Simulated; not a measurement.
**GeSe under a change: two layers a cell, second turned by 180° and shifted by [0, 1/2], start Pnnm**

Start from GeSe in the GeS type structure (space group Pnma, No. 62; a = 10.961 Å, b = 3.876 Å, c = 4.432 Å; layered, stacked along the Cartesian x axis).

Now apply this change: the layers are restacked (two layers a cell, second turned by 180° and shifted by [0, 1/2], start Pnnm; a/√3 is a third of the long diagonal of a hexagonal layer's cell, and shifts in brackets are in units of the in-plane vectors) and relaxed.

Calculations: DFT with PBE-D3(BJ), PAW potentials and a 420 eV plane-wave cutoff, no spin-orbit coupling. Settings: 8×3×8 k-points, 0.05 eV Fermi–Dirac smearing, for the changed cell.

Volume per atom: 23.83 Å³ (base 23.54 Å³)
Density: 5.28 g/cm³ (base 5.35 g/cm³)
Shortest interatomic distance: 2.550 Å (base 2.584 Å)
Energy relative to the base (σ→0): +18 meV/atom
Band gap: 0.40 eV (base 0.73 eV)
Gap character (in this cell's own zone, which can be folded): indirect, k = (3/8, 0, 0) in the run's primitive reciprocal basis → Γ–Z (33 % along)

Cost of the whole job for the changed cell (relaxation, final SCF and bands): about 10 core-minutes (a rough figure).

Whether these cells are dynamically stable was not tested. The program warned that a D3 coordination switch lies within reach, so dispersion energies are less smooth here. k-point labels follow each cell's own Brillouin zone.
